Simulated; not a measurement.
Time series of an NVE run of InSb (zinc blende), cell In32Sb32, started from the crystal [in the run: it stayed crystalline; density 5.20 g/cm³, volume +11 % from the start crystal's]. These are PBE (plane waves, PAW, Γ point only) values and carry that method's errors. Free energies are counted from the first row's. On the run's last frame a denser k-mesh moved the forces by 0.041 eV/Å rms, the static pressure by -0.60 GPa and the free energy by -59 meV/atom, which is about how far such values are converged.

| t (fs) | F − F0 (eV) | E_kin (eV) | P (GPa) |
|---|---|---|---|
| 0.0 | 0.000 | 5.986 | 0.08 |
| 60.0 | 0.193 | 5.794 | 0.06 |
| 120.0 | 0.132 | 5.854 | 0.00 |
| 180.0 | 1.128 | 4.860 | -0.14 |
| 240.0 | 0.567 | 5.420 | -0.03 |
| 300.0 | 0.362 | 5.624 | 0.13 |
| 360.0 | 0.085 | 5.901 | 0.02 |
| 420.0 | 0.379 | 5.608 | 0.12 |
| 480.0 | 0.520 | 5.467 | 0.10 |
| 540.0 | 0.381 | 5.606 | -0.04 |
| 600.0 | 0.206 | 5.781 | 0.11 |
| 660.0 | 0.850 | 5.139 | 0.23 |
| 720.0 | -0.117 | 6.102 | 0.04 |
| 780.0 | 0.640 | 5.348 | 0.09 |
| 840.0 | 0.599 | 5.387 | 0.06 |
| 900.0 | 0.968 | 5.020 | 0.10 |
| 960.0 | -0.062 | 6.049 | 0.03 |
| 1020.0 | 0.573 | 5.414 | 0.10 |
| 1080.0 | 0.172 | 5.814 | 0.12 |
| 1140.0 | 0.433 | 5.555 | 0.23 |
| 1200.0 | 0.262 | 5.724 | 0.03 |
| 1260.0 | 0.697 | 5.289 | 0.01 |
| 1320.0 | 0.185 | 5.800 | -0.04 |
| 1380.0 | 1.041 | 4.947 | 0.08 |
| 1440.0 | 0.294 | 5.693 | 0.01 |
| 1500.0 | 0.076 | 5.911 | 0.06 |
| 1560.0 | 0.568 | 5.420 | 0.21 |
| 1620.0 | -0.212 | 6.198 | 0.03 |
| 1680.0 | 0.667 | 5.319 | 0.12 |
| 1740.0 | 0.055 | 5.930 | -0.11 |
| 1800.0 | 1.069 | 4.919 | 0.02 |
| 1860.0 | 0.660 | 5.328 | 0.09 |
| 1920.0 | 0.607 | 5.380 | 0.12 |
| 1980.0 | -0.287 | 6.273 | 0.12 |
| 2040.0 | 0.973 | 5.017 | 0.29 |
| 2100.0 | -0.573 | 6.557 | 0.03 |
| 2160.0 | 0.959 | 5.029 | 0.16 |
| 2220.0 | 0.026 | 5.959 | 0.00 |
| 2280.0 | 0.910 | 5.078 | 0.14 |
| 2340.0 | 0.131 | 5.855 | 0.05 |
| 2400.0 | 0.840 | 5.147 | 0.07 |
| 2460.0 | 0.291 | 5.696 | 0.03 |
| 2520.0 | 0.113 | 5.874 | 0.05 |
| 2580.0 | 0.244 | 5.743 | 0.10 |
| 2640.0 | 0.178 | 5.808 | 0.14 |
| 2700.0 | 0.482 | 5.506 | 0.05 |
| 2760.0 | 0.918 | 5.070 | 0.01 |
| 2820.0 | 0.837 | 5.151 | -0.02 |
| 2880.0 | 0.395 | 5.591 | 0.02 |
| 2940.0 | 0.450 | 5.536 | 0.13 |
| 3000.0 | 0.058 | 5.930 | 0.15 |
| 3060.0 | 0.658 | 5.330 | 0.07 |

Task: Estimate the mean temperature and pressure of the run and judge its energy conservation.

Result: With 3N − 3 = 189 degrees of freedom, T = 2⟨E_kin⟩/((3N − 3)k_B) = 684 ± 2 K over all steps; mean pressure 0.07 ± 0.01 GPa; F + E_kin drifts by 0.00 meV/atom per ps, negligible against the kinetic energy.
